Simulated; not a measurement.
Here is the system:

```xyz
9
Lattice="3.7644 0.0000 0.0000 1.8822 3.2601 0.0000 0.0000 0.0000 22.6841" Properties=species:S:1:pos:R:3 pbc="T T T"
O      2.8233     0.5434     7.7351
Te     0.9411    -0.5434     8.3393
O      4.7055     1.6301     9.1248
O      4.7055    -0.5434    10.5257
Te     2.8233    -1.6301    11.3421
O      6.5878     0.5434    12.1584
O      6.5878    -1.6301    13.5594
Te     4.7055    -2.7168    14.3448
O      8.4700    -0.5434    14.9491
```

No spin polarisation.

Method: PBEsol/PAW, no spin-orbit coupling. Γ-centred 10×10×1 mesh, Fermi–Dirac width 0.05 eV. The cell is a slab with vacuum along z.

### Question
Predict the layer's space group (with vacuum).

### Answer
P-3m1 (No. 164).

### Question
Estimate the band gap.

### Answer
1.19 eV.

### Question
Predict the smallest direct gap.

### Answer
1.39 eV.

### Question
Estimate the gap character.

### Answer
Indirect, M → k = (0, 0.300, 0) in the run's primitive reciprocal basis.

Spin-orbit coupling, missing from the scalar runs, can matter with Te. Whether these cells are dynamically stable was not tested. The cell was made from TeO₂ in the fluorite structure (space group Fm-3m, No. 225; a hypothetical phase, not in the database extracts checked) by this change: a free-standing slab of 3 layers (9 atoms, 3 a layer) is cut normal to [111], with 15 Å of vacuum and the in-plane cell held at bulk.
